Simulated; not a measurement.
Start from ZrSe2 in the CdI2 type structure (space group P-3m1, No. 164; a = 3.660 Å, c = 5.841 Å; layered, stacked along the Cartesian z axis; relaxed with 0.1 eV smearing). Axes: x lies along a and z along c of the hexagonal cell.

Structures relaxed with PBEsol-D3(BJ)/PAW, without spin-orbit coupling, earlier PAW set.

Base:

Simulated powder pattern, Co Kα, λ = 1.79026 Å (kinematic, ideal powder, no thermal factors, no anomalous dispersion; the 10 strongest lines at most, above 2 %, up to 2θ = 90°):

| 2θ (°) | I/Imax (%) | hkl |
|---|---|---|
| 17.63 | 17 | (001) |
| 37.48 | 100 | (011) |
| 49.26 | 47 | (102) |
| 54.74 | 5.2 | (003) |
| 58.57 | 30 | (110) |
| 65.31 | 12 | (103) |
| 71.64 | 15 | (201) |
| 75.61 | 3.7 | (004) |
| 79.98 | 12 | (022) |
| 84.33 | 9.6 | (113) |

After one change:

Simulated powder pattern, Co Kα, λ = 1.79026 Å (kinematic, ideal powder, no thermal factors, no anomalous dispersion; the 10 strongest lines at most, above 2 %, up to 2θ = 90°):

```csv
2θ (°),I/Imax (%)
17.80,18
36.90,100
49.00,46
55.30,4.3
57.15,31
60.35,4.3
65.37,13
69.99,16
78.55,12
83.58,8.2
```

Q: Which change produced these results?
A) uniaxial strain ε_yy = −0.65 %
B) isotropic strain +1.22 %
C) biaxial strain +2.27 %, plane normal [001], relaxed out of plane
D) uniaxial strain ε_xx = −0.69 %

A: C, biaxial strain +2.27 %, plane normal [001], relaxed out of plane. Its volume per atom is 23.41 Å³ against 22.59 Å³, and its space group is P-3m1 (No. 164).

Whether these cells are dynamically stable was not tested. All final runs are without spin polarisation.
